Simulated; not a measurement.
Density of states of a (001) slab of BaF2 (cut from a parent of space group no. 225; 12 atoms in the cell).

```xyz
12
Lattice="4.2931 0.0000 0.0000 -4.2931 4.2931 0.0000 0.0000 0.0000 24.8950" Properties=species:S:1:pos:R:3 pbc="T T T"
Ba     0.0000     0.0000    11.6693
Ba     2.1465     2.1465     8.5564
Ba     0.0000     0.0000    17.8950
Ba     2.1465     2.1465    14.7822
F      2.1465     0.0000    10.1129
F      0.0000     2.1465    10.1129
F      0.0000     2.1465     7.0000
F      2.1465     0.0000     7.0000
F      2.1465     0.0000    16.3386
F      0.0000     2.1465    16.3386
F      0.0000     2.1465    13.2257
F      2.1465     0.0000    13.2257
```

Method of the run: PBE, PAW files (plane waves).

SCF settings: kpoints.mp_grid.grid = 6 6 1; hamiltonian.xc = pbe; hamiltonian.pseudopotentials = {kind: paw} (the program's default PAW files); scf.occupations.method = methfessel_paxton; scf.occupations.width = 0.1 eV; efield.axis = 3; efield.dipole_correction = true. Keys of the DOS step: output.dos.nscf_kmesh.grid = 9 9 1; output.dos.method = {smearing: {sigma: 0.1}} eV.

The starting cell comes from a database of computed structures (which also holds hypothetical and non-ambient phases and stackings), without a prior relaxation at this level. The slab is cut from that crystal, and its faces are unrelaxed. Its lattice was rescaled in the plane by a random factor within 2.5 % of one. Spin polarisation is off, though cut faces can carry moments. The slab is polar: its lower face ends in F and its upper face in Ba. The field across it shifts the layers' levels against each other and closes the gap, whereas bulk BaF2 is a wide-gap insulator.

Total DOS (both spins), as means of the tabulated values in each energy bin; the zero is the program's Fermi level or highest filled level, and the curve is cut to this window:

(E (eV), states/eV/cell): (-7.80, 0.01); (-7.40, 0.00); (-7.00, 0.01); (-6.60, 10.1); (-6.20, 12.7); (-5.80, 7.16); (-5.40, 0.02); (-5.00, 0.00); (-4.60, 7.79); (-4.20, 14.4); (-3.80, 7.78); (-3.40, 0.02); (-3.00, 0.00); (-2.60, 9.86); (-2.20, 13.6); (-1.80, 6.55); (-1.40, 0.01); (-1.00, 2.09); (-0.60, 10.5); (-0.20, 16.9); (0.20, 5.32); (0.60, 0.14); (1.00, 1.06)

Around zero the curve holds about 14 states/eV/cell.

Keys are those of the program.
